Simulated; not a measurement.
## (AlP)19/(GaAs)1 wurtzite (0001) superlattice on GaAs (AlP and GaAs held in this type, which need not be the stable form)

A (0001) superlattice of 19 layers of AlP and 1 of GaAs (both in the wurtzite type), in-plane lattice that of GaAs; the cell holds Al19P19Ga1As1 (AlP and GaAs held in this type, which need not be the stable form).

The numbers are results of PBE (plane waves to 420 eV, PAW), not measurements. No spin–orbit coupling; PBE gaps are too small against experiment. Its k-point mesh 9×9×1, Fermi–Dirac width 0.01 eV.

| Item | Result |
|---|---|
| period | 62.84 Å |
| in-plane lattice vector | 4.050 Å |
| strain of bulk AlP held on this lattice, in plane and along the normal | +4.16 %, then -1.87 % |
| PBE gap of the superlattice over the mesh and listed points off it | 1.20 eV |

```xyz
40
Lattice="4.0496 0.0000 0.0000 -2.0248 3.5070 0.0000 0.0000 0.0000 62.8415" Properties=species:S:1:pos:R:3 pbc="T T T"
Al     0.0000     2.3380    -0.0344
P      0.0000     2.3380     2.3638
Al     2.0248     1.1690     3.0967
P      2.0248     1.1690     5.4957
Al     0.0000     2.3380     6.2285
P      0.0000     2.3380     8.6278
Al     2.0248     1.1690     9.3606
P      2.0248     1.1690    11.7599
Al     0.0000     2.3380    12.4925
P      0.0000     2.3380    14.8917
Al     2.0248     1.1690    15.6243
P      2.0248     1.1690    18.0235
Al     0.0000     2.3380    18.7560
P      0.0000     2.3380    21.1551
Al     2.0248     1.1690    21.8876
P      2.0248     1.1690    24.2867
Al     0.0000     2.3380    25.0192
P      0.0000     2.3380    27.4182
Al     2.0248     1.1690    28.1507
P      2.0248     1.1690    30.5497
Al     0.0000     2.3380    31.2822
P      0.0000     2.3380    33.6812
Al     2.0248     1.1690    34.4137
P      2.0248     1.1690    36.8127
Al     0.0000     2.3380    37.5452
P      0.0000     2.3380    39.9442
Al     2.0248     1.1690    40.6768
P      2.0248     1.1690    43.0758
Al     0.0000     2.3380    43.8085
P      0.0000     2.3380    46.2074
Al     2.0248     1.1690    46.9401
P      2.0248     1.1690    49.3391
Al     0.0000     2.3380    50.0719
P      0.0000     2.3380    52.4708
Al     2.0248     1.1690    53.2040
P      2.0248     1.1690    55.6031
Al     0.0000     2.3380    56.3308
P      0.0000     2.3380    58.7327
Ga     2.0248     1.1690    59.4841
As     2.0248     1.1690    61.9798
```
